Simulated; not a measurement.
A computed series for hypothetical Amm2 Al2O3: pressure series

Consider Al₂O₃ (space group Amm2, No. 38; a hypothetical phase, not in the database extracts checked).

```cif
data_Al2O3
_chemical_formula_sum 'Al2 O3'
_space_group_name_H-M_alt 'P 1'
_space_group_IT_number 1
_cell_length_a 2.82268
_cell_length_b 4.93294
_cell_length_c 4.93294
_cell_angle_alpha 65.346
_cell_angle_beta 90.000
_cell_angle_gamma 90.000
loop_
_space_group_symop_operation_xyz
  'x, y, z'
loop_
_atom_site_label
_atom_site_type_symbol
_atom_site_fract_x
_atom_site_fract_y
_atom_site_fract_z
_atom_site_occupancy
Al1 Al 0.00000 0.08826 0.08826 1
Al2 Al 0.50000 0.74318 0.74318 1
O1 O 0.50000 0.35281 0.90522 1
O2 O 0.50000 0.90522 0.35281 1
O3 O 0.00000 0.86902 0.86902 1
```

Cell and atoms are relaxed at each pressure.

All numbers come from PBEsol, no spin-orbit coupling.

Notes on the quantities. enthalpy: H = E + PV relative to the base's energy.

```csv
variant,electron mass,enthalpy,band gap
base,"0.41 mₑ along a, 0.45 mₑ along b, 0.50 mₑ along c (at Γ)",–,4.01 eV
pressure −2 GPa,"0.40 mₑ along a, 0.45 mₑ along b, 0.49 mₑ along c (at Γ)",-0.16 eV/atom,3.95 eV
pressure −1 GPa,"0.40 mₑ along a, 0.45 mₑ along b, 0.49 mₑ along c (at Γ)",-0.08 eV/atom,3.98 eV
pressure 0.3 GPa,"0.41 mₑ along a, 0.45 mₑ along b, 0.50 mₑ along c (at Γ)",+0.02 eV/atom,4.02 eV
pressure 0.7 GPa,"0.41 mₑ along a, 0.45 mₑ along b, 0.49 mₑ along c (at Γ)",+0.05 eV/atom,4.03 eV
pressure 1.5 GPa,"0.41 mₑ along a, 0.45 mₑ along b, 0.50 mₑ along c (at Γ)",+0.12 eV/atom,4.06 eV
pressure 3 GPa,"0.42 mₑ along a, 0.46 mₑ along b, 0.50 mₑ along c (at Γ)",+0.23 eV/atom,4.10 eV
pressure 7.5 GPa,"0.43 mₑ along a, 0.46 mₑ along b, 0.50 mₑ along c (at Γ)",+0.57 eV/atom,4.18 eV
pressure 10 GPa,"0.44 mₑ along a, 0.47 mₑ along b, 0.51 mₑ along c (at Γ)",+0.76 eV/atom,4.20 eV
```

Load acts through the strain it causes; cell and atoms are relaxed under it. Masses are band curvatures over ±0.01 Å⁻¹ around the edge, along the axes of the conventional orthorhombic Amm2 cell (c is the twofold axis), not along b and c of the primitive cell listed above, which are equivalent by symmetry. Whether these cells are dynamically stable was not tested. Competing high-pressure phases were not computed. The base started in Cc and relaxed to Amm2 at this level.
